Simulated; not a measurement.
# ScAl3: response to strain

Start from ScAl3 in the Cu3Au type structure (space group Pm-3m, No. 221; relaxed with 0.1 eV smearing).

```xyz
4
Lattice="4.1067 0.0000 0.0000 0.0000 4.1067 0.0000 0.0000 0.0000 4.1067" Properties=species:S:1:pos:R:3 pbc="T T T"
Al     0.0000     2.0533     2.0533
Al     2.0533     2.0533     0.0000
Al     2.0533     0.0000     2.0533
Sc     0.0000     0.0000     0.0000
```

Cartesian axes are those of the cell as printed.

Strains are applied to the cell and any free atomic positions relax; under biaxial strain the out-of-plane vector relaxes too; under stress the whole cell relaxes.

Levels (PAW): PBE (420 eV, no SOC); r2SCAN (500 eV, scalar-relativistic without spin-orbit coupling).

The base cell above is that of PBE; each level relaxes its own structures.

```tsv
case	shortest interatomic distance, PBE	shortest interatomic distance, r2SCAN
biaxial strain +0.93 %, plane normal [001], relaxed out of plane	2.911 Å	2.898 Å
biaxial strain −2.33 %, plane normal [110], relaxed out of plane	2.836 Å	(withheld)
uniaxial strain ε_xx = +1.66 %	2.904 Å	(withheld)
uniaxial stress, 3 GPa tension along x	2.895 Å	2.882 Å
strain tensor (xx, yy, zz, yz, xz, xy) = (+1.56, −0.67, −0.86, +1.08, −1.63, −0.76) %	2.850 Å	2.836 Å
```

Q: Some entries are withheld; estimate them.

A: 
- biaxial strain −2.33 %, plane normal [110], relaxed out of plane, shortest interatomic distance, r2SCAN: 2.822 Å
- uniaxial strain ε_xx = +1.66 %, shortest interatomic distance, r2SCAN: 2.890 Å

PBE lies above r2SCAN in every row, by 0.013 Å to 0.014 Å. They put the cases in the same order.

Beyond what the load breaks, stability against distortions was not tested. The final runs are not spin-polarised.
